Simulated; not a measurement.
Base system: a 9-atom supercell of TiB2 (space group P6/mmm, No. 191; a = 3.017 Å, c = 3.185 Å) at its relaxed geometry.

The values are results of PBEsol, without spin-orbit coupling, not measurements.

For the base:

| Property | Result |
|---|---|
| Pressure | 0.0 GPa |

One thing is altered: a neutral Ti interstitial (started 1.59 Å from the nearest host atom), atoms relaxed at fixed cell, starting from a slightly rattled geometry.

Q: Estimate the effect on the pressure, final site of the added atom and largest displacement of a host atom from its site in the perfect cell.

A: The pressure goes from zero to 75.3 GPa; the final site of the added atom comes out as 3 Ti at 1.82–2.55 Å and 10 B at 1.92–2.93 Å; the largest displacement of a host atom from its site in the perfect cell amounts to 0.91 Å.

In so small a cell the defect repeats every few ångströms: this is an ordered compound, not a dilute defect. The mesh was chosen for an insulator and is coarse for the gapless case. The final runs are not spin-polarised. The defect cell is not spin-polarised.
